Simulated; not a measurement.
Start from SnS in the GeS type structure (space group Pnma, No. 62).

```
CELL_PARAMETERS angstrom
     11.15496     0.00000     0.00000
      0.00000     3.99977     0.00000
      0.00000     0.00000     4.26144
ATOMIC_POSITIONS crystal
  Sn 0.61841 0.75000 0.61182
  Sn 0.88159 0.25000 0.11182
  Sn 0.38159 0.25000 0.38818
  Sn 0.11841 0.75000 0.88818
  S  0.35287 0.75000 0.97527
  S  0.14713 0.25000 0.47527
  S  0.64713 0.25000 0.02473
  S  0.85287 0.75000 0.52473
```

Cartesian axes are those of the cell as printed.

Method: PBE-D3(BJ), spin-orbit coupling left out.

Before the change:

* **Band gap**: 0.70 eV
* **Pressure**: 0.00 GPa

The change: biaxial strain −0.42 %, plane normal [001], relaxed out of plane (Cartesian); in-plane vectors clamped, the third vector and the atoms free.

Problem. What happens to the band gap and pressure?

Solution. The band gap decreases by 0.024 eV (0.70 eV → 0.67 eV); the pressure (mean of the normal stresses, compression positive) goes from zero to 0.16 GPa.

No phonon test of stability was made.
